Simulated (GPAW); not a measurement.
## Short convergence ladders for a (001) slab of Os (cut from a parent of space group no. 194; 4 atoms in the cell)

```
CELL_PARAMETERS angstrom
      2.71635     0.00000     0.00000
     -1.35817     2.35243     0.00000
      0.00000     0.00000    20.44758
ATOMIC_POSITIONS crystal
  Os 0.66667 0.33333 0.34234
  Os 0.33333 0.66667 0.44745
  Os 0.66667 0.33333 0.55255
  Os 0.33333 0.66667 0.65766
```

Base method: PBE, GPAW PAW datasets PBE (gpaw-data 1.0.1) (plane waves; GPAW).

Base settings: mode = pw; ecut = 600 eV; xc = PBE; kpts = 6 6 1; mesh shift (steps) = 0 0 0; occupations.name = fermi-dirac; occupations.width = 0.1 eV; nbands = -12; convergence.density = 1e-05 e/electron; convergence.energy = 1e-05 eV/electron.

The count of work is k-points × plane waves × bands × iterations; it is no time. Core times come from one kind of shared machine, to one figure; runs under 30 s give none.

**The vacuum**

The mesh stays at the base's, so the ladder's end is converged at best in this setting alone.

Only quantities that move along the ladder and can be compared are tabulated.

```csv
vacuum between outermost atoms (Å),free energy less the last step's (meV/atom),largest difference of a force vector from the last step's (eV/Å),count of work / last,core time / last (rough)
3.0,-296.53,1.893,0.22,0.4
4.0,-23.11,0.387,0.29,–
5.0,8.43,0.061,0.29,0.4
6.0,4.31,0.025,0.35,–
7.0,1.57,0.008,0.45,0.6
8.0,0.53,0.002,0.48,–
10.0,0.05,0.002,0.50,0.3
14.0,0.00,0.002,0.68,0.8
20.0,0.00,0.003,0.82,0.4
30.0,0.00,0.000,1.0,1
```

Smallest vacuum between outermost atoms (Å) that holds the forces within 0.02 eV/Å of the last step, with all finer ones: 7.0, at 0.45 of the last step's count of work; the step before is off by 0.025 eV/Å.

Smallest vacuum between outermost atoms (Å) that holds the free energy within 1 meV/atom of the last step, with all finer ones: 8.0; the step before is off by 1.6 meV/atom.

**The k-point mesh**

Only quantities that move along the ladder and can be compared are tabulated.

```csv
kpts,free energy less the last step's (meV/atom),largest difference of a force vector from the last step's (eV/Å),count of work / last,core time / last (rough)
3 3 1,616.33,0.488,0.044,0.1
4 4 1,-48.68,0.248,0.063,–
5 5 1,-15.29,0.305,0.092,0.2
6 6 1,-12.27,0.307,0.12,0.3
7 7 1,13.67,0.144,0.14,0.2
9 9 1,-6.68,0.136,0.18,0.4
12 12 1,-1.14,0.123,0.24,0.2
16 16 1,0.22,0.008,0.57,0.5
19 19 1,-0.16,0.023,0.53,1
26 26 1,0.00,0.000,1.0,1
```

Coarsest kpts that holds the free energy within 0.5 meV/atom of the last step, with all finer ones: 16 16 1; the step before is off by 1.1 meV/atom.

Coarsest kpts that holds the forces within 0.02 eV/Å: not settled: the last two steps still differ by 0.023 eV/Å, over half the tolerance, so the ladder does not show it.

**The plane-wave cutoff**

The mesh stays at the base's, so the ladder's end is converged at best in this setting alone.

Only quantities that move along the ladder and can be compared are tabulated.

```csv
ecut,free energy less the last step's (meV/atom),largest difference of a force vector from the last step's (eV/Å),count of work / last,core time / last (rough)
300 eV,254.18,0.047,0.13,0.2
360 eV,91.40,0.026,0.16,–
420 eV,23.01,0.002,0.20,0.2
510 eV,2.68,0.001,0.24,–
600 eV,0.38,0.002,0.39,0.4
720 eV,0.05,0.002,0.47,0.4
900 eV,0.02,0.002,0.73,0.3
1200 eV,0.00,0.000,1.0,1
```

Coarsest ecut that holds the forces within 0.02 eV/Å of the last step, with all finer ones: 420 eV, at 0.20 of the last step's count of work and about 0.2 of the last step's time; the step before is off by 0.026 eV/Å.

Coarsest ecut that holds the free energy within 0.5 meV/atom of the last step, with all finer ones: 600 eV, at 0.39 of the last step's count of work and about 0.4 of the last step's time; the step before is off by 2.7 meV/atom.

On the base run: the starting cell has typed, rounded lattice constants, without a prior relaxation at this level. The slab is cut from that crystal, and its faces are unrelaxed. Its lattice was rescaled by up to half a per cent. Spin polarisation is off. Without a gap this mesh is coarse (it stands for a supercell whose shortest in-plane vector is 16 Å).

Left out of this page: 1 run of the series outside the window shown, repeating another row's setting, or not comparable.
